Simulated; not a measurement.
# PBE against r2SCAN: Sr, Sr vacancy

Start from a 12-atom supercell of Sr in the fcc (Cu type) structure (space group Fm-3m, No. 225; a = 6.029 Å) at its relaxed geometry.

(Cell as relaxed with PBE.)

Levels (PAW): PBE (420 eV, spin-orbit coupling left out); r2SCAN (500 eV, no spin-orbit coupling).

Each level relaxes its own structure.

Now apply this change: a neutral Sr vacancy, atoms relaxed at fixed cell, starting from a slightly rattled geometry.

```tsv
quantity	PBE	r2SCAN
largest displacement of a host atom from its site in the perfect cell	0.04 Å	[?]
pressure	-0.2 GPa	[?]
```

### Question
What does r2SCAN give?

### Answer

- largest displacement of a host atom from its site in the perfect cell, r2SCAN: 0.04 Å
- pressure, r2SCAN: -0.2 GPa

The two agree on the largest displacement of a host atom from its site in the perfect cell and pressure. Neither level is exact; r2SCAN is the comparison here, not a measurement.

In so small a cell the defect repeats every few ångströms: this is an ordered compound, not a dilute defect.
